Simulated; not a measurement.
A user runs the unnamed code on a (110) slab of Hf (cut from a parent of space group no. 194; 10 atoms in the cell) and asks whether the run is sound. The aim is a self-consistent single point with DFT, PBE, plane waves, PAW files.

Cell that was meant: a = 5.0839 Å, b = 5.5719 Å, c = 22.3848 Å, α = 90.00°, β = 90.00°, γ = 90.00°.

Part of the input:

Unnamed-code input:
```yaml
    - { symbol: Hf, position: [0.25000000, 0.25000000, 0.57130700] }
    - { symbol: Hf, position: [0.75000000, 0.41666700, 0.64261500] }
    - { symbol: Hf, position: [0.25000000, 0.75000000, 0.64261500] }
basis:
  ecutwfc: 40
kpoints:
  mp_grid:
    grid: [4, 3, 1]
```

The program printed (abridged):

```
   [... lines left out ...]
Bands: 156, of which v1, the nominal top of the filled ones, is band 130 counted from 1 (129 counted from 0)
Symmetry: 8 space group operations
Space group: Pmma (ITA 51), of the structure as read, at distance tolerance 8.6e-5 Å
k-points: 6 of 12
Initial density: superposition of atomic densities (neutral atoms: chi_scale 0, normalization atom)
Initial wavefunctions: pseudopotential atomic-orbital guess
Eigensolver: davidson
Functional: x = pbe(κ = 0.804, μ = 0.2195149727645171), c = pbe(β = 0.06672455060314922)
SCF iter   1: F=—  HF=-152000.582750 eV  |F-HF|=—  |Δ(HF+E_count)|=         —  Δρ=2.25e0  dr2=4.28e4  ethr=3.10e-3  ⟨swp⟩=1.0  Hψ=2196  notcnv=0
all-band conjugate gradients solve this SCF's bands
preconditioner: auto → LDOS
SCF iter   2: F=—  HF=-124046.599804 eV  |F-HF|=—  |Δ(HF+E_count)|=    2.80e4  S|Δr|=    0.00e0  Δρ=3.25e-1  dr2=2.17e3  ethr=3.10e-3  ⟨swp⟩=15.7  Hψ=9625  notcnv=0  defer=56
   [... lines left out ...]
SCF iter  11: F=—  HF=-122628.003016 eV  |F-HF|=—  |Δ(HF+E_count)|=   4.71e-6  S|Δr|=    0.00e0  Δρ=4.64e-5  dr2=2.13e-5  ethr=1.84e-9  ⟨swp⟩=2.0  Hψ=1104  notcnv=0  defer=114
SCF iter  12: F=—  HF=-122628.003005 eV  |F-HF|=—  |Δ(HF+E_count)|=   1.09e-5  S|Δr|=    0.00e0  Δρ=9.21e-6  dr2=8.46e-7  ethr=1.84e-9  ⟨swp⟩=6.3  Hψ=1959  notcnv=0  defer=114
SCF iter  13: F=-122628.003004 eV  HF=-122628.003004 eV  |F-HF|=2.00e-8  |Δ(HF+E_count)|=   4.31e-7  S|Δr|=    0.00e0  Δρ=1.69e-6  dr2=2.95e-8  ethr=3.85e-11  ⟨swp⟩=37.8  Hψ=10746  notcnv=0
SCF 1 converged in 13 iterations: F = -122628.003004 eV  dr2 = 2.95e-8
Stability not checked (fill_not_monotonic)
Free energy (F): -122628.003004 eV
Internal energy: -122628.057955 eV  (E = F + TS)
E sigma→0 (E₀):  -122628.021321 eV
Entropy (-TS):   0.054951 eV (5.495 meV/atom)
Fermi energy:    -14.198807 eV
--- Forces (eV/Å), atoms counted from 1 ---
  atom   1  Hf    -0.00000000     7.57836254   -99.36413570
  atom   2  Hf     0.00000000    -7.57836254   -99.36413570
  atom   3  Hf    -0.00000000   -10.87948565  -139.03125861
   [... lines left out ...]
  atom  10  Hf     0.00000000    -7.57836254    99.36413570
--- Stress (GPa, compression-positive) ---
      -56.500486       0.000000      -0.000000
        0.000000    -462.648875      -0.000000
       -0.000000      -0.000000    -166.014148
  P = ⅓ Tr σ = -228.3878 GPa (-2283.878 kbar)
  The stress holds the Pulay correction. Without it, at fixed plane waves, as pw.x and ABINIT print it: P = -6289.0445 GPa
```

Question: Can these results be used? Check the input.

Answer: The run is not sound. The fault is this: a cutoff meant in Ry typed as a bare number, read as eV. A bare number is read in the key's own unit, and eV, Ry (13.6 eV) and Ha (27.2 eV) lie far apart, so the setting ends up far from the one that was meant. To fix it, convert the value to the unit that the key expects. The run converged in 13 iterations without an error; against the sound input the free energy rises by 3460 eV/atom and the largest force goes from 1.141 to 139.5 eV/Å.

The sound input it was made from differs as follows (other fixes are possible):
```diff
-basis:
-  ecutwfc: 40
```

With that input, the run converged in 11 iterations: free energy E − TS (on the zero of these files) -157215.1117 eV; Fermi level (on the code's own zero) 4.45 eV; pressure averaged over the cell with its vacuum -2.42 GPa; largest force (vector length) 1.141 eV/Å (DFT, PBE, plane waves, PAW files).

On the sound input: the starting cell comes from a database of computed structures (which also holds hypothetical and non-ambient phases and stackings), without a prior relaxation at this level. The slab is cut from that crystal, and its faces are unrelaxed. Its lattice was rescaled in the plane by a random factor within 2.5 % of one. Spin-orbit coupling is off. Forces in this geometry exceed 1 eV/Å. Without a gap this mesh is coarse (it stands for a supercell whose shortest in-plane vector is 17 Å).
